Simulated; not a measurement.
**Worked example: self-consistent single point of CrClO (Pmmn, 6 atoms in the cell) in the unnamed code**

Level of theory: LDA (PW92), PAW files made with PBE (plane waves; the unnamed code).

This input was run:

Unnamed-code input:
```yaml
crystal:
  lattice:
    - [3.148609, 0.000000, 0.000000]
    - [0.000000, 3.816295, 0.000000]
    - [0.000000, 0.000000, 7.849078]
  atoms:
    - { symbol: Cr, position: [0.000000, 0.000000, 0.106040], spin: 3.0 }
    - { symbol: Cr, position: [0.500000, 0.500000, 0.893960], spin: 3.0 }
    - { symbol: Cl, position: [0.000000, 0.500000, 0.681420] }
    - { symbol: Cl, position: [0.500000, 0.000000, 0.318580] }
    - { symbol: O, position: [0.500000, 0.000000, 0.947820] }
    - { symbol: O, position: [0.000000, 0.500000, 0.052180] }
basis:
  ecutwfc: 420.0
kpoints:
  mp_grid: { grid: [5, 4, 2] }
hamiltonian:
  xc: lda
  pseudopotentials: { paw: { folder: ./paw }, kind: paw }
magnetization:
  spin_polarized: true
scf:
  occupations: { method: fermi_dirac, width: 0.01 }
output:
  forces: true
  eigenvalues: true
  stress: true
```

Output (repeated stretches shortened):

```
WARN dft: RAYON_NUM_THREADS=1 ignored (pool sized by the plan → 1); use --threads N
Pseudopotentials: kind: paw
Pseudopotential: Cr, paw, valence charge 14
Pseudopotential: Cl, paw, valence charge 7
Pseudopotential: O, paw, valence charge 6
Crystal: 6 atoms, lattice volume = 94.315 Å³
Basis set: ecut = 420 eV, 1833 PW (Γ)
Bands: 36, of which v1, the nominal top of the filled ones, is band 27 counted from 1 (26 counted from 0)
Symmetry: 8 space group operations
Space group: Pmmn (ITA 59), of the structure as read, at distance tolerance 4.6e-5 Å
Magnetic group: BNS 59.405 (UNI 503), of the structure as read, at distance tolerance 4.6e-5 Å
k-points: 18 of 40
PAW frozen core: Cr, regenerated for the run's functional, and the local potential with it
PAW frozen core: Cl, regenerated for the run's functional, and the local potential with it
PAW frozen core: O, regenerated for the run's functional, and the local potential with it
Initial density: superposition of atomic densities (chi_scale 0.1, normalization cell, long waves kept (reshape's long-wave potential 0.70 eV rms))
Starting moments: Σ|m| = 6 μB on 2 of 6 sites
Initial wavefunctions: pseudopotential atomic-orbital guess
Eigensolver: davidson
Functional: x = slater, c = lda
SCF iter   1: F=—  HF=-9852.466902 eV  |F-HF|=—  |Δ(HF+E_count)|=         —  Δρ=6.14e-2 (↑6.14e-2 ↓3.73e-2)  dr2=2.56e1  dr2_m=6.87e-1  M=5.893 μB ∫|m|=6.130 μB  β_m=0.30  ethr=3.10e-3  ⟨swp⟩=7.3  Hψ=5563  notcnv=0
Mixer restart at iter 1: flushing history
all-band conjugate gradients solve this SCF's bands
preconditioner: auto → Kerker (q_TF=auto, 2.486 Å⁻¹)
spin=Collinear: Kerker preconditioning applied to the charge; magnetization (m = ρ↑ − ρ↓) channel mixes plain (no charge-response kernel on spin).
SCF iter   2: F=—  HF=-9850.604565 eV  |F-HF|=—  |Δ(HF+E_count)|=    1.86e0  Δρ=3.41e-2 (↑3.41e-2 ↓2.41e-2)  dr2=1.06e1  dr2_m=3.05e-1  M=5.900 μB ∫|m|=6.069 μB  β_m=0.47  ethr=3.10e-3  ⟨swp⟩=3.6  Hψ=2699  notcnv=0  defer=62
preconditioner: auto → Resta (q_TF=auto, 2.486 Å⁻¹)
spin=Collinear: Resta preconditioning applied to the charge; magnetization (m = ρ↑ − ρ↓) channel mixes plain (no charge-response kernel on spin).
SCF iter   3: F=—  HF=-9848.947011 eV  |F-HF|=—  |Δ(HF+E_count)|=    1.66e0  Δρ=1.21e-2 (↑1.21e-2 ↓1.09e-2)  dr2=1.56e0  dr2_m=5.23e-2  M=6.000 μB ∫|m|=6.124 μB  β_m=0.60  ethr=3.10e-3  ⟨swp⟩=2.9  Hψ=2134  notcnv=0  defer=65
SCF iter   4: F=—  HF=-9848.654233 eV  |F-HF|=—  |Δ(HF+E_count)|=   2.93e-1  Δρ=5.38e-3 (↑5.38e-3 ↓4.95e-3)  dr2=1.95e-1  dr2_m=1.24e-3  M=6.000 μB ∫|m|=6.106 μB  β_m=0.67  ethr=2.88e-3  ⟨swp⟩=2.2  Hψ=1894  notcnv=0  defer=71
SCF iter   5: F=—  HF=-9848.638752 eV  |F-HF|=—  |Δ(HF+E_count)|=   1.55e-2  Δρ=4.10e-3 (↑4.10e-3 ↓3.35e-3)  dr2=4.21e-2  dr2_m=7.03e-4  M=6.000 μB ∫|m|=6.104 μB  β_m=0.64  ethr=3.61e-4  ⟨swp⟩=2.0  Hψ=2090  notcnv=0  defer=71
SCF iter   6: F=—  HF=-9848.630908 eV  |F-HF|=—  |Δ(HF+E_count)|=   7.84e-3  Δρ=9.26e-4 (↑8.49e-4 ↓9.26e-4)  dr2=3.74e-3  dr2_m=1.95e-5  M=6.000 μB ∫|m|=6.104 μB  β_m=0.71  ethr=7.80e-5  ⟨swp⟩=2.1  Hψ=2368  notcnv=0  defer=71
SCF iter   7: F=—  HF=-9848.631503 eV  |F-HF|=—  |Δ(HF+E_count)|=   5.94e-4  Δρ=5.02e-4 (↑5.02e-4 ↓3.63e-4)  dr2=7.99e-4  dr2_m=1.36e-5  M=6.000 μB ∫|m|=6.105 μB  β_m=0.86  ethr=6.93e-6  ⟨swp⟩=2.3  Hψ=2010  notcnv=0  defer=71
SCF iter   8: F=—  HF=-9848.631767 eV  |F-HF|=—  |Δ(HF+E_count)|=   2.64e-4  Δρ=1.21e-4 (↑9.48e-5 ↓1.21e-4)  dr2=4.79e-5  dr2_m=3.27e-6  M=6.000 μB ∫|m|=6.105 μB  β_m=0.93  ethr=1.48e-6  ⟨swp⟩=2.0  Hψ=2055  notcnv=0  defer=71
SCF iter   9: F=—  HF=-9848.631770 eV  |F-HF|=—  |Δ(HF+E_count)|=   2.94e-6  Δρ=3.47e-5 (↑3.47e-5 ↓2.53e-5)  dr2=3.51e-6  dr2_m=7.82e-8  M=6.000 μB ∫|m|=6.104 μB  β_m=0.91  ethr=8.87e-8  ⟨swp⟩=2.0  Hψ=1896  notcnv=0  defer=71
SCF iter  10: F=—  HF=-9848.631769 eV  |F-HF|=—  |Δ(HF+E_count)|=   6.18e-8  Δρ=9.30e-6 (↑9.30e-6 ↓8.73e-6)  dr2=3.21e-7  dr2_m=2.29e-9  M=6.000 μB ∫|m|=6.104 μB  β_m=0.96  ethr=6.50e-9  ⟨swp⟩=2.1  Hψ=1786  notcnv=0  defer=71
SCF iter  11: F=-9848.631769 eV  HF=-9848.631770 eV  |F-HF|=3.98e-8  |Δ(HF+E_count)|=   3.95e-8  Δρ=3.77e-6 (↑3.77e-6 ↓2.47e-6)  dr2=5.01e-8  dr2_m=6.20e-10  M=6.000 μB ∫|m|=6.104 μB  ethr=1.85e-10  ⟨swp⟩=11.3  Hψ=6189  notcnv=0
SCF 1 converged in 11 iterations: F = -9848.631769 eV  dr2 = 5.01e-8
SCF converged after 11 iterations
Magnetization: 6.0000 μB (30.0000 up, 24.0000 down)
Absolute magnetization: 6.1070 μB (∫|ρ↑−ρ↓|, with the PAW one-centre terms)
Spin contamination: 0.0454 ħ² per cell (⟨S²⟩ above its minimum at these occupations)
Per-site moments (μB) at R_I (Å): [(2.3459708925862044, 0.8061969880436087), (2.345970892586203, 0.8061969880436086), (0.02634465090449514, 0.9461880988528714), (0.02634465090449503, 0.9461880988528714), (0.02514066886519312, 0.8061969880436086), [...]
Free energy (F): -9848.631769 eV
Harris-Foulkes:  -9848.631770 eV  (|F-HF|=3.98e-8)
Internal energy: -9848.631769 eV  (E = F + TS)
E sigma→0 (E₀):  -9848.631769 eV
Fermi energy:    7.689042 eV
--- Per-component energies (eV) ---
  E_band       = -668.621468
  E_kinetic    = 1240.053140
  E_local      = -8093.277378  (includes V_loc(G=0)·N_el)
  E_nonlocal   = 276.524444
  E_hartree    = 3626.342947
  E_xc         = -580.148589
  E_vxc        = -703.174732  (∫ρ·V_xc dr)
  E_paw        = -3885.846780  (= ΣΔE_a)
  E_vpaw       = -641.459834  (= ΣTr[D̂ρ^β])
  E_aug_tail   = 0.003644  (compensation charges beyond the density's cutoff)
  E_ewald      = -2433.588275
  E_core_change = 1.305077  (= ΣΔE_core)
  E_smearing   = -0.000000  (= −TS)
  E_closure    = -0.000000  (closes the sum)
  Σ components = -9848.631769   (vs F -9848.631769, Δ=0.00e0)
--- Forces (eV/Å), atoms counted from 1 ---
  atom   1  Cr     0.00000000     0.00000000    -0.04554689
  atom   2  Cr     0.00000000     0.00000000     0.04554689
  atom   3  Cl     0.00000000     0.00000000     0.07701322
  atom   4  Cl     0.00000000     0.00000000    -0.07701322
  atom   5  O      0.00000000     0.00000000     0.10430099
  atom   6  O      0.00000000     0.00000000    -0.10430099
  max |Σ_I F_I| component: 1.39e-17 eV/Å
--- Stress (GPa, compression-positive) ---
       -2.495688       0.000000       0.000000
        0.000000      -2.686350       0.000000
        0.000000       0.000000      -1.902194
  P = ⅓ Tr σ = -2.3614 GPa (-23.614 kbar)
  The stress holds the Pulay correction. Without it, at fixed plane waves, as pw.x and ABINIT print it: P = -2.6214 GPa
--- Band table (eV; the first three rows and the last of 36) ---
  k-point 0 ↑: bands = ["-65.3932", "-65.3720", "-37.1157", "-37.1003", "-37.0866", "-37.0371", "-37.0326", "-37.0321", "-12.8916", "-11.5161", "-8.6643", "-8.5895", "-0.0319", "0.3888", "0.9580", "0.9800", "2.3608", "2.7956", "3.6770", "3.7371", [...]
  k-point 1 ↑: bands = ["-65.3932", "-65.3720", "-37.1157", "-37.1003", "-37.0866", "-37.0371", "-37.0326", "-37.0321", "-12.8906", "-11.5161", "-8.7765", "-8.4724", "-0.0318", "0.1957", "0.9591", "1.1562", "2.3471", "3.3530", "3.5130", "3.5870", [...]
  k-point 2 ↑: bands = ["-65.3900", "-65.3750", "-37.1275", "-37.1143", "-37.0790", "-37.0440", "-37.0271", "-37.0251", "-12.5748", "-11.5581", "-8.5937", "-8.5463", "-0.4574", "0.7693", "0.8461", "1.0099", "1.9421", "2.1368", "2.9374", "3.2493", [...]
  k-point 17 ↓: bands = ["-62.5341", "-62.5341", "-34.4422", "-34.4422", "-34.3038", "-34.3038", "-34.2655", "-34.2655", "-11.5362", "-11.5362", "-7.9591", "-7.9591", "-0.1692", "-0.1692", "1.9541", "1.9541", "2.0113", "2.0113", "2.3816", "2.3816", [...]
```

The run converged in 11 iterations.

The starting cell comes from a database of computed structures (which also holds hypothetical and non-ambient phases and stackings), without a prior relaxation at this level. Its lattice was rescaled by a random factor within 2.5 % of one. The magnetic order is the one reached from the typed start; others were not searched systematically. The unnamed code's pressure includes its estimate of the finite-basis (Pulay) stress.
